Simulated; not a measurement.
## Rock-salt BeS (model structure)

Method: PBE-D4 (PAW).

Run with plane-wave cutoff 500 eV, 16×16×16 k mesh, Fermi–Dirac smearing 0.05 eV, scalar-relativistic PAW data made under PBE.

Cell (relaxed at this level):

```cif
data_BeS
_chemical_formula_sum 'Be1 S1'
_space_group_name_H-M_alt 'P 1'
_space_group_IT_number 1
_cell_length_a 3.23834
_cell_length_b 3.23834
_cell_length_c 3.23834
_cell_angle_alpha 60.000
_cell_angle_beta 60.000
_cell_angle_gamma 60.000
loop_
_space_group_symop_operation_xyz
  'x, y, z'
loop_
_atom_site_label
_atom_site_type_symbol
_atom_site_fract_x
_atom_site_fract_y
_atom_site_fract_z
_atom_site_occupancy
Be1 Be 0.00000 0.00000 0.00000 1
S1 S 0.50000 0.50000 0.50000 1
```

| Item | Value |
|---|---|
| band gap | 1.01 eV (on the SCF k mesh) |

Note: the relaxation could raise the start's symmetry but not lower it, so the cell can be a saddle point.

Computing time: roughly 15 core-seconds.

A model structure was made by putting elements into a prototype or built by hand; it is no filed structure, need not be a known phase, and can be a saddle point held by its symmetry.
